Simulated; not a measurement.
Starting structure for H on the unreconstructed (0001) surface of MoP (top plane P), one in a 2x2 cell, started at the site 'bridge P-P (span 3.2 Å)'.

```yaml
crystal:
  lattice:
    - [6.48454, 0.00000, 0.00000]
    - [-3.24227, 5.61578, 0.00000]
    - [0.00000, 0.00000, 29.00000]
  atoms:
    - { symbol: P, position: [0.33333, 0.16667, 0.33506] }
    - { symbol: P, position: [0.33333, 0.66667, 0.33506] }
    - { symbol: P, position: [0.83333, 0.16667, 0.33506] }
    - { symbol: P, position: [0.83333, 0.66667, 0.33506] }
    - { symbol: Mo, position: [0.00000, 0.00000, 0.38923] }
    - { symbol: Mo, position: [0.00000, 0.50000, 0.38923] }
    - { symbol: Mo, position: [0.50000, 0.00000, 0.38923] }
    - { symbol: Mo, position: [0.50000, 0.50000, 0.38923] }
    - { symbol: P, position: [0.33333, 0.16667, 0.44547] }
    - { symbol: P, position: [0.33333, 0.66667, 0.44547] }
    - { symbol: P, position: [0.83333, 0.16667, 0.44547] }
    - { symbol: P, position: [0.83333, 0.66667, 0.44547] }
    - { symbol: Mo, position: [0.00000, 0.00000, 0.50000] }
    - { symbol: Mo, position: [0.00000, 0.50000, 0.50000] }
    - { symbol: Mo, position: [0.50000, 0.00000, 0.50000] }
    - { symbol: Mo, position: [0.50000, 0.50000, 0.50000] }
    - { symbol: P, position: [0.33333, 0.16667, 0.55453] }
    - { symbol: P, position: [0.33333, 0.66667, 0.55453] }
    - { symbol: P, position: [0.83333, 0.16667, 0.55453] }
    - { symbol: P, position: [0.83333, 0.66667, 0.55453] }
    - { symbol: Mo, position: [0.00000, 0.00000, 0.61077] }
    - { symbol: Mo, position: [0.00000, 0.50000, 0.61077] }
    - { symbol: Mo, position: [0.50000, 0.00000, 0.61077] }
    - { symbol: Mo, position: [0.50000, 0.50000, 0.61077] }
    - { symbol: P, position: [0.33333, 0.16667, 0.66494] }
    - { symbol: P, position: [0.33333, 0.66667, 0.66494] }
    - { symbol: P, position: [0.83333, 0.16667, 0.66494] }
    - { symbol: P, position: [0.83333, 0.66667, 0.66494] }
    - { symbol: H, position: [0.08333, 0.41667, 0.69183] }
```

These are PBE (plane waves to 420 eV, PAW) values and carry that method's errors.

Model: 29-atom slab, 9.6 Å thick at the start under the adsorbate (thin: gaps and levels are the slab's own), 5x5x1 mesh, Fermi-Dirac 0.1 eV, dipole correction, 12 atoms held, the rest relaxed; start symmetry kept, larger cells not searched; no spin, no spin-orbit, no U, no dispersion correction.

Problem. Where do the atoms end up after relaxation, and how much energy is released?

Solution. the energy falls by 0.27 eV. Largest moves (Å, atoms counted from 1):

```tsv
atom	Δx	Δy	Δz
H29	0.15	-0.08	0.20
P27	0.11	0.14	0.03
P26	-0.07	-0.17	0.03
Mo22	-0.03	0.02	-0.10
Mo23	0.00	0.00	0.07
P17	0.02	-0.01	0.04
P25	-0.02	0.01	0.04
P20	-0.02	0.01	-0.03
P28	0.04	-0.02	0.00
P19	-0.01	-0.01	0.01
P18	0.01	0.02	0.01
```

Path of the relaxation:

```tsv
step	E − E_final (eV)	largest force component (eV/Å)
1	0.268	1.267
2	0.081	0.294
3	0.052	0.146
4	0.022	0.290
5	0.013	0.313
6	0.002	0.082
7	0.000	0.013
```
